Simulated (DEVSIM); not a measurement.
# abrupt In0.49Ga0.51P n-p junction

System: abrupt In0.49Ga0.51P n-p junction, at 300 K.

| layer (left to right) | material | thickness (μm) | Nd (cm⁻³) | Na (cm⁻³) | τn (s) | τp (s) |
|---|---|---|---|---|---|---|
| 1 | In0.49Ga0.51P | 3.10 | 8.6e15 | - | 3.3e-8 | 3.3e-8 |
| 2 | In0.49Ga0.51P | 33.0 | - | 1.3e17 | 3.3e-8 | 3.3e-8 |

Left contact: ohmic. Right contact: ohmic. Voltage is applied to the left contact. Recombination: SRH at mid-gap, radiative. Mobility is constant in doping.

The device is made up for the run: typed textbook-type constants, with dimensions and the other settings drawn at random. Values at 300 K.

```csv
parameter,In0.49Ga0.51P
gap (eV),1.89
affinity (eV),4
permittivity,11.8
Nc (cm⁻³),9e17
Nv (cm⁻³),1.3e19
μn (cm²/Vs),1500
μp (cm²/Vs),80
B (cm³/s),1e-10
```

DEVSIM, 1D drift-diffusion, Boltzmann statistics, complete ionisation; no tunnelling, impact ionisation, image-force lowering or self-heating.

```json
{
 "potential_step_across_the_device_at_zero_bias": "1.651 V",
 "largest_field_in_the_device_at_zero_bias": "63000 V/cm",
 "Dark forward voltage at 1 A/cm²": "1.509 V",
 "Dark forward voltage at 100 A/cm²": "1.786 V"
}
```

Small-signal capacitance in reverse bias (quasi-static):

```json
[
 {"V (V)": "0.4", "C (nF/cm²)": "18.4"},
 {"V (V)": "1", "C (nF/cm²)": "16.1"},
 {"V (V)": "2", "C (nF/cm²)": "13.7"},
 {"V (V)": "3", "C (nF/cm²)": "12.1"},
 {"V (V)": "4", "C (nF/cm²)": "11.0"},
 {"V (V)": "6", "C (nF/cm²)": "9.43"},
 {"V (V)": "8", "C (nF/cm²)": "8.39"},
 {"V (V)": "10", "C (nF/cm²)": "7.63"},
 {"V (V)": "13", "C (nF/cm²)": "6.80"},
 {"V (V)": "16", "C (nF/cm²)": "6.19"},
 {"V (V)": "20", "C (nF/cm²)": "5.59"}
]
```

Dark forward current:

| V (V) | J (A/cm²) |
|---|---|
| -0.10 | -1.3e-14 |
| -0.20 | -1.0e-13 |
| -0.35 | -2.0e-12 |
| -0.45 | -1.4e-11 |
| -0.55 | -1.0e-10 |
| -0.70 | -2.1e-9 |
| -0.80 | -1.5e-8 |
| -0.95 | -3.1e-7 |
| -1.05 | -2.4e-6 |
| -1.15 | -2.0e-5 |
| -1.30 | -0.00079 |
| -1.40 | -0.020 |
| -1.50 | -0.74 |
| -1.65 | -27 |
| -1.75 | -77 |
| -1.90 | -200 |
| -2.00 | -310 |
| -2.10 | -450 |
| -2.25 | -720 |
| -2.35 | -930 |
